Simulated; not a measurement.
Start of a relaxation of (Si)5/(Ge)7 zinc blende (111) superlattice on Si:

```yaml
crystal:
  lattice:
    - [3.86787, 0.00000, 0.00000]
    - [-1.93394, 3.34968, 0.00000]
    - [0.00000, 0.00000, 39.88971]
  atoms:
    - { symbol: Si, position: [0.00000, 0.00000, 0.00000] }
    - { symbol: Si, position: [0.00000, 0.00000, 0.05938] }
    - { symbol: Si, position: [0.33333, 0.66667, 0.07917] }
    - { symbol: Si, position: [0.33333, 0.66667, 0.13855] }
    - { symbol: Si, position: [0.66667, 0.33333, 0.15834] }
    - { symbol: Si, position: [0.66667, 0.33333, 0.21772] }
    - { symbol: Si, position: [0.00000, 0.00000, 0.23751] }
    - { symbol: Si, position: [0.00000, 0.00000, 0.29689] }
    - { symbol: Si, position: [0.33333, 0.66667, 0.31668] }
    - { symbol: Si, position: [0.33333, 0.66667, 0.37606] }
    - { symbol: Ge, position: [0.66667, 0.33333, 0.39675] }
    - { symbol: Ge, position: [0.66667, 0.33333, 0.46148] }
    - { symbol: Ge, position: [0.00000, 0.00000, 0.48305] }
    - { symbol: Ge, position: [0.00000, 0.00000, 0.54778] }
    - { symbol: Ge, position: [0.33333, 0.66667, 0.56936] }
    - { symbol: Ge, position: [0.33333, 0.66667, 0.63409] }
    - { symbol: Ge, position: [0.66667, 0.33333, 0.65567] }
    - { symbol: Ge, position: [0.66667, 0.33333, 0.72040] }
    - { symbol: Ge, position: [0.00000, 0.00000, 0.74197] }
    - { symbol: Ge, position: [0.00000, 0.00000, 0.80670] }
    - { symbol: Ge, position: [0.33333, 0.66667, 0.82828] }
    - { symbol: Ge, position: [0.33333, 0.66667, 0.89301] }
    - { symbol: Ge, position: [0.66667, 0.33333, 0.91459] }
    - { symbol: Ge, position: [0.66667, 0.33333, 0.97932] }
```

The numbers are results of PBE (plane waves to 420 eV, PAW), not measurements. No spin–orbit coupling. Its k-point mesh 9×9×1, Fermi–Dirac width 0.01 eV.

Held fixed: cell quantities a, b, angles; free forces relaxed under 0.02 eV/Å.

**Question.** What does it relax into, and how much energy is released?

**Answer.** The energy falls by 0.234 eV, and the end has space group P-3m1, which the start had and the run cannot lower.

```yaml
crystal:
  lattice:
    - [3.86787, 0.00000, 0.00000]
    - [-1.93394, 3.34968, 0.00000]
    - [0.00000, 0.00000, 39.46824]
  atoms:
    - { symbol: Si, position: [0.00000, 0.00000, 0.99825] }
    - { symbol: Si, position: [0.00000, 0.00000, 0.05815] }
    - { symbol: Si, position: [0.33333, 0.66667, 0.07809] }
    - { symbol: Si, position: [0.33333, 0.66667, 0.13811] }
    - { symbol: Si, position: [0.66667, 0.33333, 0.15804] }
    - { symbol: Si, position: [0.66667, 0.33333, 0.21803] }
    - { symbol: Si, position: [0.00000, 0.00000, 0.23795] }
    - { symbol: Si, position: [0.00000, 0.00000, 0.29797] }
    - { symbol: Si, position: [0.33333, 0.66667, 0.31791] }
    - { symbol: Si, position: [0.33333, 0.66667, 0.37782] }
    - { symbol: Ge, position: [0.66667, 0.33333, 0.39909] }
    - { symbol: Ge, position: [0.66667, 0.33333, 0.46193] }
    - { symbol: Ge, position: [0.00000, 0.00000, 0.48495] }
    - { symbol: Ge, position: [0.00000, 0.00000, 0.54767] }
    - { symbol: Ge, position: [0.33333, 0.66667, 0.57078] }
    - { symbol: Ge, position: [0.33333, 0.66667, 0.63352] }
    - { symbol: Ge, position: [0.66667, 0.33333, 0.65666] }
    - { symbol: Ge, position: [0.66667, 0.33333, 0.71941] }
    - { symbol: Ge, position: [0.00000, 0.00000, 0.74254] }
    - { symbol: Ge, position: [0.00000, 0.00000, 0.80529] }
    - { symbol: Ge, position: [0.33333, 0.66667, 0.82839] }
    - { symbol: Ge, position: [0.33333, 0.66667, 0.89111] }
    - { symbol: Ge, position: [0.66667, 0.33333, 0.91413] }
    - { symbol: Ge, position: [0.66667, 0.33333, 0.97697] }
```
